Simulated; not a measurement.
The parent structure is Zr in the hcp (Mg type) structure (space group P6_3/mmc, No. 194; relaxed with 0.1 eV smearing).

```
Zr
1.0
    3.23041     0.00000     0.00000
   -1.61520     2.79762     0.00000
    0.00000     0.00000     5.17879
Zr
2
Direct
  0.33333   0.66667   0.75000
  0.66667   0.33333   0.25000
```

Cartesian axes are those of the cell as printed.

Computed with PBE (PAW; 420 eV plane waves; spin-orbit coupling left out).

Before the change:

| Property | Result |
|---|---|
| Pressure | 0.0 GPa |

One thing is altered: uniaxial strain ε_xx = +5.71 %, all other strain components held at zero, atoms relaxed at fixed cell.

Question: What happens to the largest internal atomic displacement?

Answer: The largest internal atomic displacement comes out as 0.053 Å.

Question: How does this affect the pressure?

Answer: The pressure (mean of the normal stresses, compression positive) goes from zero to -4.7 GPa.

Question: What does the calculation give for the energy relative to the base after the change?

Answer: The energy goes up by 28 meV/atom.

Stability against distortions was not tested. The final runs are not spin-polarised.
